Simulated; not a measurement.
**Sn on the 1x1 (111) surface of fcc Cu, one in a 3x3 cell, started at the site 'top Cu'**

All values below come from PBE (plane waves to 420 eV, PAW).

Slab: 37 atoms, 6.2 Å thick at the start under the adsorbate (thin: gaps and levels are the slab's own); k 4x4x1, smearing 0.1 eV, dipole-corrected; 18 atoms held, the rest relaxed; symmetry of the start imposed; spin-polarised, no spin-orbit, no U, no dispersion correction. The starting moment vanished. At the end it is bonded to Cu. In PBE this state lies 0.34 eV over the lowest of the starts that converged ('hollow Cu-Cu-Cu over Cu at depth 4.1 Å').

| Quantity | Result |
|---|---|
| adsorption energy against an atom of beta tin | 0.26 eV |
| work function of the top face | 4.28 eV |
| change of the work function | -0.49 eV |
| change of the step from the bottom to the top vacuum level, against the clean slab | -0.47 eV |
| energy released by relaxation | 0.61 eV |
| height of the binding atom over the mean of the host atoms within 0.3 Å of the top one | 4.022 bohr |
| magnetic moment of the cell | 0.00 μB |
| nearest host atoms of the binding atom | Cu at 2.42 Å, Cu at 3.32 Å, Cu at 3.32 Å |
| largest move of a host atom | 0.24 Å |
| cost | roughly 60 core-minutes |

A negative adsorption energy means that the adsorbate is more stable on the surface than in its reference.
